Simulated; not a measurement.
ZnSiP2: band gap against strain

ZnSiP2 (chalcopyrite, I-42d, 18.267 Å³/atom at rest, c along z) under an equal strain ε along all three axes. LDA in a plane-wave DFT program (PAW, default set), 420 eV, 9×9×9 Γ-centred mesh, Fermi-Dirac smearing 0.05 eV; ions are relaxed within the symmetry of each cell. Gaps are the smallest over the k-mesh and a band path, without spin-orbit coupling; in all rows the valence edge lies at Γ and the conduction edge at Γ.

Here s stands for strain and Eg for gap.

| strain (%) | gap (eV) |
|---|---|
| -3.00 | ? |
| -2.25 | 0.945 |
| -1.50 | 1.003 |
| -0.75 | 1.059 |
| 0.00 | 1.114 |

**Question.** Fit Eg against s with a straight line, and predict the withheld value at s = -3.00.

**Answer.** Means: s -1.1250, Eg 1.0302. About the means, the sum of products is 0.21113 and the sum of squares of s is 2.8125; the slope is their ratio. Least squares gives Eg = 1.1147 + 0.07507·s. Residuals (row less fit): -0.0008, 0.0009, 0.0006, -0.0007; standard error 0.0011 (degrees of freedom: 2). Over these rows the gap moves by 7.5 ± 0.06 eV per unit strain, or 2.5 eV per unit of ln V. At the withheld row, Eg = 1.1147 + 0.07507 × (-3.00) = 0.8895 eV. The calculation gives 0.885 eV, 0.0045 eV below the prediction (2.0 % of the range of Eg over all five rows, the withheld one included). The row lies outside the fitted rows, so this is an extrapolation. From the scatter of the fitted rows alone, a prediction at this place has a standard error of 0.0017 eV, so the miss is 2.6 times that.

One order more, fitted to all 5 runs of the series, follows each within 0.001, so the miss is the next term of a smooth law. Other structures, which can take over under pressure, weren't tried. Rows are the converged runs of the series near zero and its far end; series whose fitted rows scatter by over a few per cent of the range, as at a crossing or softening among them, aren't shown in this form. Most that stay on the fit to the last digits aren't either.
